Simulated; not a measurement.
# Effective masses and thermopower of BP (I-4m2)

Given:

```xyz
2
Lattice="0.0000 2.2789 2.1726 2.2789 0.0000 2.1726 2.2789 2.2789 0.0000" Properties=species:S:1:pos:R:3 pbc="T T T"
B      0.0000     0.0000     0.0000
P      1.1394     1.1394     1.0863
```

These are PBE with spin-orbit coupling, rigid bands (plane waves, PAW) values and carry that method's errors. Condition of this run: uniaxial stress along [001] of 12 GPa (compression positive) (the target of the relaxation). Cell: cell and atoms relaxed with PBEsol, then loaded as said.

| Item | Value |
|---|---|
| band gap | 0.47 eV |
| electron conductivity mass (300 K, dilute) | 0.24 (x), 0.24 (y), 1.23 (z) mₑ |
| hole conductivity mass (300 K, dilute) | 0.26 (x), 0.26 (y), 0.47 (z) mₑ |
| effective density of states N_c (300 K) | 1.3e19 cm⁻³ |
| effective density of states N_v (300 K) | 4.1e18 cm⁻³ |
| density-of-states mass, electrons | 0.66 mₑ |
| density-of-states mass, holes | 0.30 mₑ |
| Seebeck coefficient, n-type 1e19 cm⁻³, 300 K | -240 μV/K |
| best n-type power factor at 300 K for τ = 10 fs (best axis; densities from 1e16 to 1e21 cm⁻³ tried, whether or not they can be reached) | 8.7 μW/(cm·K²) at 3e19 cm⁻³ |
| Seebeck coefficient, p-type 1e19 cm⁻³, 300 K | 161 μV/K |

Rigid bands; masses and Seebeck coefficients take one relaxation time τ for all states and one kind of carrier; polarons and phonon drag are left out. Geometry: cell and atoms relaxed with PBEsol.
